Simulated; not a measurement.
Polytypes of BN

Each stacking of close-packed layers was relaxed in full (another structure type may lie lower); h and c name layers with hexagonal and cubic neighbours, and n counts the layers along c. The k-point meshes leave errors of the order of half a meV per atom in these differences.

Computed with PBE (plane waves to 420 eV, PAW). Spin–orbit coupling is left out; PBE gaps are too small against experiment.

```csv
"polytype (h, c layers)",hexagonality (%),space group,a (Å),c/(n a),"E − E(3C), PBE (meV/atom)",PBE gap (eV),HSE06 gap (eV)
10H (hccchhhccc),40,P3m1,2.559,0.8207,+6.3,–,–
10H (hccchchhcc),40,P3m1,2.559,0.8207,+6.0,–,–
9H (hccchhchc),44,P3m1,2.559,0.8211,+6.6,–,–
12R (hcch),50,R3m,2.559,0.8217,+7.9,–,–
7H (hcchhch),57,P3m1,2.558,0.8224,+9.0,–,–
9R (hch),67,R3m,2.557,0.8234,+10.5,–,–
10H (hchhhhhchh),80,P3m1,2.556,0.8248,…,–,–
```

Problem. Complete the blanks.

Solution. 
- 10H (hchhhhhchh), E − E(3C), PBE (meV/atom): +13.2
